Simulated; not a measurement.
# AlNi with two functionals, ↑↓ start, q = (0, 1/2, 1/2), 4 atoms

Base system: AlNi in the CsCl type structure (space group Pm-3m, No. 221; a = 2.893 Å; non-magnetic).

(Cell as relaxed with PBE.)

Levels (PAW): PBE (420 eV, without spin-orbit coupling); r2SCAN (500 eV, no spin-orbit coupling).

Each level relaxes its own structure.

| base | PBE | r2SCAN |
|---|---|---|
| volume per atom | 12.11 Å³ | 11.74 Å³ |
| lattice parameter a | 289.3 pm | 286.3 pm |
| band gap | zero | zero |

It is then changed as follows: the moments start antiparallel in the pattern ↑↓ in a 4-atom cell (cell doubled with q = (0, 1/2, 1/2) in the reciprocal basis of the base), and the cell is relaxed again.

```json
[
 {"quantity": "energy relative to the base (σ→0) (to 0.01 eV only: unlike meshes or grids)", "PBE": "0.00 eV/atom", "r2SCAN": "…"},
 {"quantity": "shortest interatomic distance", "PBE": "250.6 pm", "r2SCAN": "…"},
 {"quantity": "space group (of the atoms, moments ignored)", "PBE": "Pm-3m (No. 221)", "r2SCAN": "…"}
]
```

Q: What does r2SCAN give?

A: 
- energy relative to the base (σ→0) (to 0.01 eV only: unlike meshes or grids), r2SCAN: 0.00 eV/atom
- shortest interatomic distance, r2SCAN: 248.0 pm
- space group (of the atoms, moments ignored), r2SCAN: Pm-3m (No. 221)

PBE's shortest interatomic distance lies 2.6 pm above r2SCAN's (1.0 %); the two agree on the energy relative to the base and space group. Neither level is exact; r2SCAN is the comparison here, not a measurement.

Whether these cells are dynamically stable was not tested. Starting moments died away, wholly or in part, for ↑↓ start, q = (0, 1/2, 1/2), 4 atoms and the base; another magnetic solution may exist. The final runs are not spin-polarised.
